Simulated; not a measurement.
A 64-atom cell of In on the Zn site in zinc-blende ZnS, charge +1, off equilibrium (a step of a relaxation). Calculation: PBE, PAW (plane waves to 420 eV). 2×2×2 shifted k-points, no spin polarisation. The relaxation began from host sites, with small random moves. Other starts of this defect can end lower.

```
64
Lattice="10.887 0.000 0.000 0.000 0.000 -10.887 0.000 10.887 0.000" Properties=species:S:1:pos:R:3 pbc="T T T"
In     0.002     0.050     0.033
Zn     0.050     2.745    -2.746
Zn     2.762     2.759     0.025
Zn     2.685    -0.024    -2.682
S      1.357     4.089    -1.366
S      1.364     1.367    -4.078
S      4.079     1.366    -1.355
S      4.081     4.086    -4.075
Zn     0.004     5.449     0.006
Zn    -0.044     8.206    -2.719
Zn     2.759     8.122     0.019
Zn     2.721     5.445    -2.713
S      1.346     9.584    -1.356
S      1.352     6.804    -4.080
S      4.084     6.813    -1.363
S      4.091     9.525    -4.081
Zn     0.006     0.007    -5.445
Zn    -0.006     2.781    -8.160
Zn     2.722     2.728    -5.450
Zn     2.670    -0.030    -8.168
S      1.361     4.084    -6.813
S      1.341     1.308    -9.548
S      4.079     1.360    -6.796
S      4.077     4.076    -9.526
Zn     0.006     5.450    -5.443
Zn    -0.038     8.171    -8.212
Zn     2.718     8.158    -5.446
Zn     2.723     5.443    -8.174
S      1.370     9.526    -6.803
S      1.370     6.806    -9.525
S      4.084     6.812    -6.801
S      4.078     9.534    -9.525
Zn     5.446    -0.008     0.004
Zn     5.451     2.726    -2.721
Zn     8.130     2.677     0.019
Zn     8.148    -0.036    -2.767
S      6.806     4.088    -1.354
S      6.798     1.366    -4.079
S      9.586     1.360    -1.352
S      9.528     4.091    -4.081
Zn     5.444     5.452    -0.004
Zn     5.444     8.165    -2.731
Zn     8.220     8.181    -0.020
Zn     8.168     5.437    -2.716
S      6.809     9.525    -1.369
S      6.802     6.796    -4.080
S      9.532     6.801    -1.367
S      9.529     9.520    -4.076
Zn     5.440     0.002    -5.436
Zn     5.446     2.731    -8.166
Zn     8.172     2.719    -5.448
Zn     8.134    -0.050    -8.154
S      6.811     4.078    -6.808
S      6.808     1.365    -9.533
S      9.527     1.353    -6.800
S      9.520     4.080    -9.521
Zn     5.451     5.443    -5.438
Zn     5.439     8.163    -8.158
Zn     8.162     8.173    -5.445
Zn     8.158     5.441    -8.169
S      6.798     9.528    -6.798
S      6.803     6.813    -9.526
S      9.533     6.801    -6.809
S      9.547     9.553    -9.477
```

**Question.** Which atoms (counted from 1) feel the largest forces, and how much energy is released by the end of this relaxation?

**Answer.** 
```json
[
 {"atom": "S22", "Fx": "1.72", "Fy": "2.09", "Fz": "1.77", "size (eV/Å)": "3.23"},
 {"atom": "S39", "Fx": "-1.58", "Fy": "1.12", "Fz": "-1.34", "size (eV/Å)": "2.36"},
 {"atom": "S13", "Fx": "0.73", "Fy": "-1.53", "Fz": "-0.55", "size (eV/Å)": "1.78"},
 {"atom": "S64", "Fx": "-1.03", "Fy": "-0.86", "Fz": "0.27", "size (eV/Å)": "1.37"},
 {"atom": "In1", "Fx": "-0.54", "Fy": "-1.00", "Fz": "-0.48", "size (eV/Å)": "1.23"},
 {"atom": "Zn26", "Fx": "0.51", "Fy": "-0.37", "Fz": "0.61", "size (eV/Å)": "0.88"}
]
```
Relaxation lowers the energy by 0.97 eV.
